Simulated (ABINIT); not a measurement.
## Short convergence ladders for InN (P3m1, 4 atoms in the cell)

```xyz
4
Lattice="1.7611 -3.0504 0.0000 1.7611 3.0504 0.0000 0.0000 0.0000 5.6715" Properties=species:S:1:pos:R:3 pbc="T T T"
In     1.7611    -1.0168     2.8857
In     1.7611     1.0168     0.0000
N      1.7611    -1.0168     4.9852
N      1.7611     1.0168     2.1495
```

Base method: PBE, PAW (JTH v2.0 PBE PAW) (plane waves; ABINIT 10.0.3).

Base settings: pseudos = [In.GGA_PBE-JTH.xml, N.GGA_PBE-JTH.xml]; ecut = 26 Ha; pawecutdg = 52 Ha; pawxcdev = 0; ixc = 11; occopt = 3; tsmear = 0.05 eV; ngkpt = 4 4 2; nshiftk = 1; shiftk = 0 0 0.

The count of work is k-points × plane waves × bands × iterations; it is no time. 

**Shifted k-point meshes**

In this ladder: shiftk = 0.5 0.5 0.5.

Only quantities that move along the ladder and can be compared are tabulated.

```tsv
ngkpt	free energy less the last step's (meV/atom)	pressure (GPa)	largest difference of a force vector from the last step's (eV/Å)	count of work / last
2 2 1	14.20	7.12	0.231	0.022
4 4 2	-3.23	6.74	0.009	0.11
5 5 3	-1.67	6.76	0.002	0.26
6 6 4	-0.36	6.76	0.001	0.46
8 8 4	-0.03	6.76	0.001	0.78
8 8 5	0.00	6.76	0.000	1.0
```

Coarsest ngkpt that holds the free energy within 1 meV/atom of the last step, with all finer ones: 6 6 4; the step before is off by 1.7 meV/atom.

Coarsest ngkpt that holds the pressure within 0.2 GPa of the last step, with all finer ones: 4 4 2, at 0.11 of the last step's count of work; the step before is off by 0.36 GPa.

Coarsest ngkpt that holds the forces within 0.02 eV/Å of the last step, with all finer ones: 4 4 2, at 0.11 of the last step's count of work; the step before is off by 0.23 eV/Å.

**The width of Fermi-Dirac smearing**

In this ladder: ngkpt = 7 7 4.

Narrow widths need finer meshes than wide ones, so the last steps can hold mesh noise.

Only quantities that move along the ladder and can be compared are tabulated; pressure and forces are left out, as mesh noise rules them at narrow widths.

| tsmear | free energy less the last step's (meV/atom) |
|---|---|
| 1 eV | -235.98 |
| 0.5 eV | -23.52 |
| 0.3 eV | -4.22 |
| 0.1 eV | 0.00 |

Widest tsmear that holds the free energy within 5 meV/atom: not settled: the last two steps still differ by 4.2 meV/atom, over half the tolerance, so the ladder does not show it.

**The setting tolerance**

The mesh stays at the base's, so the ladder's end is converged at best in this setting alone.

Only quantities that move along the ladder and can be compared are tabulated.

| toldfe | pressure (GPa) | largest difference of a force vector from the last step's (eV/Å) |
|---|---|---|
| 0.0001 Ha | 6.74 | 0.011 |
| 1e-06 Ha | 7.05 | 0.001 |
| 1e-08 Ha | 7.08 | 0.000 |
| 1e-09 Ha | 7.08 | 0.000 |

Coarsest toldfe that holds the pressure within 0.2 GPa of the last step, with all finer ones: 1e-06 Ha; the step before is off by 0.34 GPa.

Coarsest toldfe that holds the forces within 0.005 eV/Å of the last step, with all finer ones: 1e-06 Ha; the step before is off by 0.011 eV/Å.

On the base run: the starting cell has typed, rounded lattice constants, without a prior relaxation at this level. Its lattice was rescaled by up to half a per cent. One atom was moved a little off its site on purpose. In the base run, with a pressure of about 7 GPa the cell is away from its equilibrium volume at this level. The run gives no clean gap (levels at the Fermi energy touch, overlap or are partly filled at this smearing), which alone does not show that the compound is a metal. Without a gap this mesh is coarse (it stands for a supercell whose shortest vector is 11 Å).

Left out of this page: 5 runs of the series outside the window shown, repeating another row's setting, or not comparable.
